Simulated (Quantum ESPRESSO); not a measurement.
Input and output of a self-consistent single point for Y2Ge3 (P-6m2, 5 atoms in the cell) (Quantum ESPRESSO)

Method of the run: PBEsol, PSlibrary PAW (PBE) pseudopotentials (plane waves; Quantum ESPRESSO).

The input file:

```fortran
&control
    calculation = 'scf'
    prefix = 'run'
    outdir = './work'
    pseudo_dir = './'
    tprnfor = .true.
    tstress = .true.
/
&system
    ibrav = 0
    nat = 5
    ntyp = 2
    ecutwfc = 45
    ecutrho = 315
    occupations = 'smearing'
    smearing = 'fd'
    degauss = 0.0073499
    input_dft = 'pbesol'
/
&electrons
    conv_thr = 1.0e-11
    mixing_beta = 0.7
/
ATOMIC_SPECIES
Y     88.9058  Y.pbe-spn-kjpaw_psl.1.0.0.UPF
Ge    72.6300  Ge.pbe-n-kjpaw_psl.1.0.0.UPF
CELL_PARAMETERS angstrom
   4.3924300206     0.0000000000     0.0000000000
  -2.1962150103     3.8039559822     0.0000000000
   0.0000000000     0.0000000000     7.1072900000
ATOMIC_POSITIONS crystal
Y     0.0000000000    0.0000000000    0.7299300000
Y     0.0000000000    0.0000000000    0.2700700000
Ge    0.3333333333    0.6666666667    0.0000000000
Ge    0.6666666667    0.3333333333    0.5000000000
Ge    0.6666666667    0.3333333333    0.0000000000
K_POINTS automatic
7 7 4  0 0 0
```

The program printed (abridged):

```
     file Y.pbe-spn-kjpaw_psl.1.0.0.UPF: wavefunction(s)  4S 4P renormalized

     Message from routine setup:
     using ibrav=0 with symmetry is DISCOURAGED, use correct ibrav instead
     G-vector sticks info
     --------------------
     sticks:   dense  smooth     PW     G-vecs:    dense   smooth      PW
     Sum        1507     847    253                75753    32643    5143

     bravais-lattice index     =            0
     lattice parameter (alat)  =       8.3005  a.u.
     unit-cell volume          =     801.3846 (a.u.)^3
     number of atoms/cell      =            5
     number of atomic types    =            2
     number of electrons       =        34.00
     number of Kohn-Sham states=           21
     kinetic-energy cutoff     =      45.0000  Ry
     charge density cutoff     =     315.0000  Ry
     scf convergence threshold =      1.0E-11
     mixing beta               =       0.7000
     number of iterations used =            8  plain     mixing
     Exchange-correlation= PBESOL
                           (   1   4  10   8   0   0   0)

     crystal axes: (cart. coord. in units of alat)
               a(1) = (   1.000000   0.000000   0.000000 )
               a(2) = (  -0.500000   0.866025   0.000000 )
               a(3) = (   0.000000   0.000000   1.618077 )

     reciprocal axes: (cart. coord. in units 2 pi/alat)
               b(1) = (  1.000000  0.577350 -0.000000 )
               b(2) = (  0.000000  1.154701  0.000000 )
               b(3) = (  0.000000 -0.000000  0.618018 )

     ./Y.pbe-spn-kjpaw_psl.1.0.0.UPF
     Pseudo is Projector augmented-wave + core cor, Zval = 11.0
     Shape of augmentation charge: PSQ
     Using radial grid of 1223 points,  6 beta functions with:
     Q(r) pseudized with 0 coefficients

     ./Ge.pbe-n-kjpaw_psl.1.0.0.UPF
     Pseudo is Projector augmented-wave + core cor, Zval =  4.0
     Shape of augmentation charge: PSQ
     Using radial grid of 1207 points,  4 beta functions with:
     Q(r) pseudized with 0 coefficients

     atomic species   valence    mass     pseudopotential
     Y                11.00    88.90580     Y ( 1.00)
     Ge                4.00    72.63000     Ge( 1.00)

     12 Sym. Ops. (no inversion) found

   Cartesian axes

     site n.     atom                  positions (alat units)
         1        Y      tau(   1) = (   0.0000000   0.0000000   1.1810829  )
         2        Y      tau(   2) = (   0.0000000   0.0000000   0.4369941  )
         3        Ge     tau(   3) = (  -0.0000000   0.5773503   0.0000000  )
         4        Ge     tau(   4) = (   0.5000000   0.2886751   0.8090385  )
         5        Ge     tau(   5) = (   0.5000000   0.2886751   0.0000000  )

     number of k points=    24  Fermi-Dirac smearing, width (Ry)=  0.0073
                       cart. coord. in units 2pi/alat
        k(    1) = (   0.0000000   0.0000000   0.0000000), wk =   0.0102041
        k(    2) = (   0.0000000   0.0000000   0.1545044), wk =   0.0204082
        k(    3) = (   0.0000000   0.0000000  -0.3090088), wk =   0.0102041
   [... 21 lines left out ...]

     Dense  grid:    75753 G-vectors     FFT dimensions: (  48,  48,  75)

     Smooth grid:    32643 G-vectors     FFT dimensions: (  36,  36,  60)

     Initial potential from superposition of free atoms

     starting charge      33.9898, renormalised to      34.0000

     Self-consistent Calculation

     iteration #  1     ecut=    45.00 Ry     beta= 0.70
     Davidson diagonalization with overlap
     ethr =  1.00E-02,  avg # of iterations =  2.0

     Threshold (ethr) on eigenvalues was too large:
     Diagonalizing with lowered threshold

     Davidson diagonalization with overlap
     ethr =  2.99E-04,  avg # of iterations =  2.1

     total energy              =   -1040.72088989 Ry
     estimated scf accuracy    <       0.10138069 Ry

     iteration #  2     ecut=    45.00 Ry     beta= 0.70
     Davidson diagonalization with overlap
     ethr =  2.98E-04,  avg # of iterations =  4.3

     total energy              =   -1040.67618259 Ry
     estimated scf accuracy    <       0.38002922 Ry

     iteration #  3     ecut=    45.00 Ry     beta= 0.70
     Davidson diagonalization with overlap
     ethr =  2.98E-04,  avg # of iterations =  3.4

     total energy              =   -1040.75102650 Ry
     estimated scf accuracy    <       0.05102870 Ry

   [... 7 blocks of this kind left out ...]

     iteration # 11     ecut=    45.00 Ry     beta= 0.70
     Davidson diagonalization with overlap
     ethr =  1.98E-12,  avg # of iterations =  4.2

     total energy              =   -1040.75821418 Ry
     estimated scf accuracy    <          1.8E-10 Ry

     iteration # 12     ecut=    45.00 Ry     beta= 0.70
     Davidson diagonalization with overlap
     ethr =  5.33E-13,  avg # of iterations =  2.7

     End of self-consistent calculation

          k = 0.0000 0.0000 0.0000 (  4031 PWs)   bands (ev):

   -33.9484 -33.9105 -14.2078 -13.9745 -13.9745 -13.9219 -13.9219 -13.7555
    -3.0211   0.8965   3.9014   5.4602   5.8359   5.8359   7.9514   7.9514
     8.4120   9.2524   9.2524   9.6324  10.0297

          k = 0.0000 0.0000 0.1545 (  4091 PWs)   bands (ev):

   -33.9460 -33.9129 -14.1651 -13.9698 -13.9698 -13.9268 -13.9268 -13.8025
    -2.9824   0.6699   4.5012   5.4676   5.8858   5.8858   7.8280   8.0186
     8.0186   8.7662   8.7662   9.5640  10.5415

   [... 22 blocks of this kind left out ...]

     the Fermi energy is     8.5112 ev

!    total energy              =   -1040.75821418 Ry
     estimated scf accuracy    <          1.9E-12 Ry
     smearing contrib. (-TS)   =      -0.00514438 Ry
     internal energy E=F+TS    =   -1040.75306980 Ry

     The total energy is F=E-TS. E is the sum of the following terms:
     one-electron contribution =     -35.11760432 Ry
     hartree contribution      =      31.30963226 Ry
     xc contribution           =     -55.19621911 Ry
     ewald contribution        =    -137.99298473 Ry
     one-center paw contrib.   =    -843.75589390 Ry

     convergence has been achieved in  12 iterations

     Forces acting on atoms (cartesian axes, Ry/au):

     atom    1 type  1   force =     0.00000000    0.00000000    0.00823684
     atom    2 type  1   force =     0.00000000    0.00000000   -0.00823684
     atom    3 type  2   force =     0.00000000    0.00000000    0.00000000
     atom    4 type  2   force =     0.00000000    0.00000000    0.00000000
     atom    5 type  2   force =     0.00000000    0.00000000    0.00000000

     Total force =     0.011649     Total SCF correction =     0.000002

          total   stress  (Ry/bohr**3)                   (kbar)     P=      -24.10
  -0.00016586  -0.00000000   0.00000000          -24.40       -0.00        0.00
  -0.00000000  -0.00016586  -0.00000000           -0.00      -24.40       -0.00
   0.00000000   0.00000000  -0.00015985            0.00        0.00      -23.51

   JOB DONE.
```

The run converged in 12 iterations.

The starting cell comes from a database of computed structures (which also holds hypothetical and non-ambient phases and stackings), without a prior relaxation at this level.

Cost on one core of a shared machine: roughly 60 s.
